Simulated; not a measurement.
# A computed series for TiAl: response to strain

Consider TiAl (space group P4/mmm, No. 123; relaxed with 0.1 eV smearing).

```xyz
2
Lattice="2.8241 0.0000 0.0000 0.0000 2.8241 0.0000 0.0000 0.0000 4.0748" Properties=species:S:1:pos:R:3 pbc="T T T"
Ti     0.0000     0.0000     0.0000
Al     1.4120     1.4120     2.0374
```

Cartesian axes are those of the cell as printed.

Strains are applied to the cell and any free atomic positions relax.

Level of theory: PBE (PAW; 420 eV plane waves; no spin-orbit coupling).

Candidates:
(a) uniaxial strain ε_xx = +0.50 %
(b) uniaxial strain ε_xx = −1.00 %
(c) uniaxial strain ε_xx = +1.50 %

Notes on the quantities. energy relative to the base: free energy F.

Order them by energy relative to the base, lowest first.

(a) uniaxial strain ε_xx = +0.50 % (+0.3 meV/atom), (b) uniaxial strain ε_xx = −1.00 % (+1.0 meV/atom), (c) uniaxial strain ε_xx = +1.50 % (+2.2 meV/atom)

Stability against distortions was not tested. All final runs are without spin polarisation.
